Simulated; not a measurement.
The reference is CdSiP₂ in the chalcopyrite structure (space group I-42d, No. 122; a = 5.724 Å, c = 10.582 Å).

Levels (PAW, earlier PAW set): PBE (420 eV, no spin-orbit coupling); PBE+SOC (420 eV, spin-orbit coupling included).

The geometry is relaxed with PBE.

| Quantity | Value |
|---|---|
| PBE valence-band top at Γ | 0.00, -0.25, -0.25 eV |
| PBE lowest conduction level above the VBM at special points | Γ 1.42 eV; S 1.78 eV; S₀ 1.78 eV; X 1.82 eV |
| PBE gap character | direct at Γ |

With PBE+SOC at the same geometry, the valence-band top at Γ (three highest Kramers pairs, from the VBM) becomes 0.00, -0.23, -0.29 eV (PBE: 0.00, -0.25, -0.25 eV); the lowest conduction level above the VBM at special points becomes Γ 1.42 eV; S 1.77 eV; S₀ 1.77 eV; X 1.81 eV (PBE: Γ 1.42 eV; S 1.78 eV; S₀ 1.78 eV; X 1.82 eV); the gap character remains direct at Γ.

Single points use the geometry relaxed with PBE. The spin-orbit shifts are approximate. Whether these cells are dynamically stable was not tested.
